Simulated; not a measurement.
Rock-salt ZnO (high-pressure phase), treated with r²SCAN+rVV10 (PAW).

Settings: plane-wave cutoff 560 eV, 14×14×14 k mesh, Fermi–Dirac smearing 0.01 eV, scalar-relativistic PAW data made under PBE.

Properties against volume:

| V (Å³/atom) | P (GPa) | direct gap at Γ (eV) | smallest gap on the k mesh (eV) |
|---|---|---|---|
| 9.048 | 14.07 | 3.648 | 1.895 |
| 9.240 | 8.86 | 3.442 | 1.784 |
| 9.433 | 4.19 | 3.245 | 1.677 |
| 9.625 | 0.00 | 3.059 | 1.576 |
| 9.818 | -3.76 | 2.882 | 1.478 |
| 10.010 | -7.13 | 2.713 | 1.385 |
| 10.203 | -10.16 | 2.552 | 1.296 |

The fundamental gap (1.58 eV at the equilibrium volume, with added k points) lies elsewhere than Γ–Γ.

Note: the relaxation could not lower the start's symmetry, so the cell can be a saddle point above a distorted one.
